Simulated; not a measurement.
# Response to strain in Al2Au

The parent structure is Al₂Au (space group Fm-3m, No. 225; a = 6.061 Å; relaxed with 0.1 eV smearing). Axes: x, y, z lie along the cube axes.

Strains are applied to the cell and any free atomic positions relax; under biaxial strain the out-of-plane vector relaxes too.

Calculations: unnamed code, PBE, PAW, cutoff 420 eV, scalar-relativistic without spin-orbit coupling.

Candidates:
(a) biaxial strain +2.08 %, plane normal [111], relaxed out of plane
(b) biaxial strain −1.67 %, plane normal [111], relaxed out of plane
(c) biaxial strain −2.50 %, plane normal [111], relaxed out of plane

Notes on the quantities. energy relative to the base: free energy F.

**Question.** Order them by energy relative to the base, lowest first.

**Answer.** (b) biaxial strain −1.67 %, plane normal [111], relaxed out of plane (+5.9 meV/atom), (a) biaxial strain +2.08 %, plane normal [111], relaxed out of plane (+9.0 meV/atom), (c) biaxial strain −2.50 %, plane normal [111], relaxed out of plane (+13 meV/atom)

Whether these cells are dynamically stable was not tested.
